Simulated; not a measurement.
The reference is ScAl3 in the Cu3Au type structure (space group Pm-3m, No. 221; a = 4.107 Å; relaxed with 0.1 eV smearing). Axes: x, y, z lie along the cube axes.

The values are results of PBE (PAW, no spin-orbit coupling), not measurements.

One thing is altered: the cell is stretched by 5.33 % along z with no lateral relaxation; the atoms relax in the strained cell.

Task: Predict the stress tensor and what it implies for the stiffness.

Result: Stress of the strained cell less that of the base (GPa, compression positive):
```
   -1.7     0.0     0.0
    0.0    -1.7     0.0
    0.0     0.0    -8.1
```

Then −Δσ_ii/ε with ε = 0.0533 gives secant stiffness values (nonlinear terms included at this strain): C33 ≈ 151 GPa, C13 ≈ 32 GPa and C23 ≈ 32 GPa.

As a check, the harmonic strain energy −½ V₀ Δσ:ε is 23 meV/atom; the computed energy rise is 25 meV/atom.

No phonon test of stability was made. The final runs are not spin-polarised.
